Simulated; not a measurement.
**A computed series for MnIr: magnetic orders**

Take MnIr (space group P4/mmm, No. 123; ferromagnetic) as the base.

Space group P4/mmm (No. 123); a = 2.6227 Å, b = 2.6227 Å, c = 3.6141 Å, α = 90.00°, β = 90.00°, γ = 90.00°

```csv
atom,site,symmetry,x,y,z
Mn,1d,4/mmm,0.5000,0.5000,0.5000
Ir,1a,4/mmm,0.0000,0.0000,0.0000
```

Each order is relaxed in cell and atoms; arrows give the starting signs on the magnetic atoms.

Method: PBEsol, spin-orbit coupling left out.

Notes on the quantities. energy relative to the base: σ→0; to 0.01 eV only: unlike meshes or grids; space group: of the atoms, moments ignored.

```tsv
case	shortest interatomic distance	largest site moment	energy relative to the base	space group
base	2.589 Å	1.14 μB	0.00 eV/atom	P4/mmm (No. 123)
↑↓ start, q = (1/2, 1/2, 1/2), 4 atoms	2.595 Å	1.96 μB	-0.06 eV/atom	P4/mmm (No. 123)
↑↓ start, q = (1/2, 1/2, 0), 4 atoms	2.609 Å	2.58 μB	-0.15 eV/atom	P4/mmm (No. 123)
↑↓ start, q = (0, 1/2, 0), 4 atoms	2.595 Å	1.80 μB	-0.01 eV/atom	Pmmm (No. 47)
↑↓ start, q = (0, 1/2, 1/2), 4 atoms	2.598 Å	1.99 μB	-0.02 eV/atom	Pmmm (No. 47)
non-magnetic	2.579 Å	–	+0.02 eV/atom	P4/mmm (No. 123)
```

Other magnetic orders, which the real material may have, were not ruled out. Whether these cells are dynamically stable was not tested. Spin-polarised in the final run: ↑↓ start, q = (1/2, 1/2, 1/2), 4 atoms, base, ↑↓ start, q = (1/2, 1/2, 0), 4 atoms, ↑↓ start, q = (0, 1/2, 0), 4 atoms and ↑↓ start, q = (0, 1/2, 1/2), 4 atoms; the other runs are not.
